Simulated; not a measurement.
Structure of amorphous Zr₂₀O₄₃Y₂ (periodic cell):

```
CELL_PARAMETERS angstrom
      9.24564     0.00000     0.00000
      0.00000     9.24564     0.00000
      0.00000     0.00000     9.24564
ATOMIC_POSITIONS crystal
  Zr 0.02472 0.13780 0.07209
  Zr 0.17486 0.53082 0.18693
  Zr 0.98006 0.95103 0.45179
  Zr 0.35117 0.22231 0.13752
  Zr 0.31141 0.71524 0.60097
  Zr 0.25270 0.38771 0.81008
  Zr 0.15627 0.76701 0.92498
  Zr 0.68322 0.62066 0.80127
  Zr 0.65835 0.74837 0.46195
  Zr 0.51524 0.89686 0.99686
  Zr 0.86821 0.25247 0.66159
  Zr 0.83833 0.93247 0.82732
  Zr 0.29882 0.88400 0.29074
  Zr 0.63679 0.27373 0.90742
  Zr 0.53100 0.55500 0.17223
  Zr 0.81594 0.39198 0.32175
  Zr 0.98550 0.59915 0.55737
  Zr 0.84353 0.75703 0.14580
  Zr 0.17198 0.27295 0.46544
  Zr 0.70144 0.07389 0.26419
  O  0.87876 0.72297 0.38828
  O  0.84766 0.16138 0.88029
  O  0.79060 0.54108 0.15895
  O  0.47311 0.10720 0.92401
  O  0.57057 0.66777 0.98042
  O  0.34318 0.64200 0.29237
  O  0.86103 0.72556 0.92131
  O  0.35971 0.30275 0.35175
  O  0.94921 0.20543 0.45124
  O  0.77522 0.42856 0.82771
  O  0.20948 0.04384 0.16032
  O  0.72896 0.96094 0.45117
  O  0.18312 0.04754 0.43250
  O  0.12955 0.30283 0.19696
  O  0.93784 0.02533 0.65535
  O  0.72942 0.95116 0.04848
  O  0.32858 0.80899 0.07138
  O  0.32101 0.22538 0.63620
  O  0.84273 0.22957 0.16784
  O  0.04741 0.47808 0.37895
  O  0.62337 0.88830 0.79215
  O  0.63901 0.20195 0.67892
  O  0.28599 0.50113 0.58929
  O  0.48173 0.02748 0.20828
  O  0.81463 0.44860 0.54931
  O  0.66112 0.24627 0.38787
  O  0.15682 0.54553 0.94520
  O  0.14791 0.78090 0.45274
  O  0.06832 0.72131 0.14432
  O  0.19224 0.23010 0.94089
  O  0.62323 0.77288 0.23799
  O  0.81304 0.73216 0.64720
  O  0.10770 0.70106 0.71286
  O  0.57333 0.31952 0.11092
  O  0.53975 0.63649 0.62520
  O  0.48001 0.41082 0.81171
  O  0.35248 0.44791 0.08850
  O  0.43796 0.86941 0.48213
  O  0.92158 0.97311 0.23934
  O  0.61646 0.52548 0.37354
  O  0.33543 0.84430 0.78577
  O  0.03280 0.94867 0.94384
  O  0.06211 0.36514 0.67318
  Y  0.51160 0.38233 0.54432
  Y  0.45861 0.03689 0.67617
```

Methods: PBE, scalar-relativistic without spin-orbit coupling; r2SCAN, scalar-relativistic without spin-orbit coupling; HSE06, scalar-relativistic without spin-orbit coupling. Neutral PBE cell, which sets geometry, pressure and energy: sampling: a 2×2×2 Γ-centred mesh; Fermi-Dirac width 0.02 eV; no spin polarisation. Exact exchange is cut at the faces of this 9 Å cell, which leaves hybrid gaps a finite-size error.

It comes from a melt-quench run on a machine-learned potential (CHGNet), relaxed afterwards by DFT. O atoms were pushed apart under 1.9 Å during the dynamics, to hinder bonds among them. The hot cell started wider than the set density and was brought back towards it in steps. It is the lowest in DFT energy of 2 quenches. It is a model cell: composition and starting density were chosen by hand, and all elements were melted together. No dispersion term was used. Its density started from a set value of 5.28 and ended at 5.65 g/cm³. The quench (nominally 300 K/ps over its main leg) was far faster than any real one, so the model tends to hold more defects than a real film. One small periodic cell is one sample of the glass; other quenches scatter about these values. The volume was free in the relaxation, at fixed shape.

Q: Give the pressure and the spacing of the highest filled and lowest empty levels.

A: 
| Item | Result |
|---|---|
| Pressure on a 2×2×2 Γ-centred mesh | -0.01 GPa |
| Largest force and stress component on that mesh (the relaxation ran on the zone centre alone) | 0.13 eV/Å and 2.0 GPa |
| Level gap on a 2×2×2 Γ-centred mesh (PBE) | 3.23 eV |
| Level gap at the zone centre (PBE) | 3.37 eV |
| Level gap at the zone centre (r2SCAN) | 3.82 eV |
| Level gap at the zone centre (HSE06) | 4.88 eV |
| Distance between the nearest levels spread over more than a fifth of the atoms or a third of the atoms of their main element (six at least) (PBE, zone centre) | 3.38 eV |

Q: At PBE and the zone centre, how localised are the states just below and above the Fermi level (participation number: the atoms over which a state spreads)?

A: The highest filled state is spread over 11.9 atoms' worth, largest on O31, with weights by element (charge in smoothed Voronoi cells) O 0.94, Zr 0.06, Y 0.00. The lowest empty state is spread over 14.1 atoms' worth, largest on Zr13, with weights by element (charge in smoothed Voronoi cells) Zr 0.61, O 0.37, Y 0.02.

At PBE the highest filled state is only partly localised, and states spread over more atoms lie almost level with it, so it is no separate defect level in the gap.

Bonds are counted up to Zr-Zr 3.41 Å, Zr-O 2.76 Å, Zr-Y 3.58 Å, O-O 1.58 Å, O-Y 2.82 Å, Y-Y 3.74 Å. Two cations that share two anions don't count as bonded, nor two that share one unless they lie closer than Zr-Zr 3.32 Å, Zr-Y 3.48 Å, Y-Y 3.64 Å.

Added carriers, by PBE, scalar-relativistic without spin-orbit coupling on the zone centre alone. Charged cells keep the cell fixed and stand in a uniform background, with no image correction, at a width of 0.01 eV; where the count is odd the moment is locked at 1 μB, unless the neutral cell bore moments. Each starts from the undistorted neutral geometry alone. PBE's self-interaction favours spread-out carriers, so it can miss traps that a hybrid finds.

Q: What happens at PBE when the cell takes an extra electron and the atoms relax?

A: Relaxation lowers the charged cell by 0.18 eV. The largest moves are O63 0.19 Å, Zr17 0.17 Å, O53 0.11 Å, O33 0.11 Å. The level that holds the added charge spreads over 11.9 atoms' worth, most on Zr13 (weight 0.19): a partly localised carrier. Bonds broken: Zr17-O63. Made neutral again at that geometry, the cell lies +0.26 eV from the neutral start.

Q: What happens at PBE when the cell takes a hole and the atoms relax?

A: Relaxation lowers the charged cell by 0.34 eV. The largest moves are O28 0.29 Å, O57 0.26 Å, O39 0.24 Å, O34 0.23 Å. The level that was emptied spreads over 4.5 atoms' worth, most on O57 (weight 0.34): a localised (trapped) carrier, which neighbours of that atom can share. Bonds formed: Zr6-O57. Made neutral again at that geometry, the cell lies +0.90 eV from the neutral start.
